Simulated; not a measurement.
## H on the 1x1 (10-10) surface of wurtzite AlN (cut with top plane Al + N), one in a 1x1 cell, started at the site 'hollow Al'

Host crystal: wurtzite AlN, with a band gap (PBE, scalar-relativistic without spin-orbit coupling).

The numbers are results of PBE (plane waves to 420 eV, PAW), not measurements.

Set-up: 17 atoms, 8.9 Å thick at the start under the adsorbate (thin: gaps and levels are the slab's own); mesh 6x4x1; 0.01 eV smearing; dipole correction on; 8 atoms held, the rest relaxed; no symmetry held; spin-polarised, ending with about 0.9 μB a cell; orders that need a larger cell were not tried, no spin-orbit, no U, no dispersion correction. At the end it is bonded to N. In PBE it is, or lies within 0.03 eV of, the lowest of the starts that converged.

```json
{
 "adsorption energy against ½ H2(g)": "-0.070 eV",
 "gap_of_the_slab_on_its_k_mesh": "0.12 eV",
 "highest_filled_level_below_the_top_vacuum_level": "3.56 eV",
 "change_of_the_step_from_the_bottom_to_the_top_vacuum_level_against_the_clean_slab": "0.57 eV",
 "energy_released_by_relaxation": "2.30 eV",
 "height of the binding atom over the mean of the host atoms within 0.3 Å of the top one": "0.908 Å",
 "magnetic_moment_of_the_cell": "0.92 μB",
 "nearest_host_atoms_of_the_binding_atom": "N at 1.03 Å, Al at 2.42 Å, Al at 2.46 Å",
 "largest_move_of_a_host_atom": "0.38 Å",
 "note": "in the relaxation the adsorbate left its starting site by 1.2 Å",
 "cost": "about 13 core-minutes (a rough figure)"
}
```

A negative adsorption energy means that the adsorbate is more stable on the surface than in its reference.
